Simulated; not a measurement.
The reference is BN in the zinc blende structure (space group F-43m, No. 216; a = 3.6057 Å).

Modification: P takes the place of N on all its sites; the structure is relaxed again.

Levels (PAW): PBEsol (420 eV, without spin-orbit coupling); r2SCAN (500 eV, without spin-orbit coupling).

The geometry is relaxed with PBEsol.

```
Property                               Value
----------------  --------------------------
PBEsol band gap                      1.11 eV
PBEsol pressure                    -0.01 GPa
PBEsol hole mass  0.25, 0.25, 0.34 mₑ (at Γ)
```

Q: How does going to r2SCAN change the band gap, pressure and hole mass?

A: The band gap increases by 0.282 eV, from 1.11 eV to 1.40 eV; the pressure rises by 1.88 GPa, from -0.01 GPa to 1.87 GPa; the hole mass (degenerate bands, along [100]) becomes 0.24, 0.24, 0.32 mₑ (at Γ) (PBEsol: 0.25, 0.25, 0.34 mₑ (at Γ)).

Single points use the geometry relaxed with PBEsol. Their cutoffs differ, which shifts pressures a little. Masses are band curvatures over ±0.01 Å⁻¹ around the edge. No phonon test of stability was made.
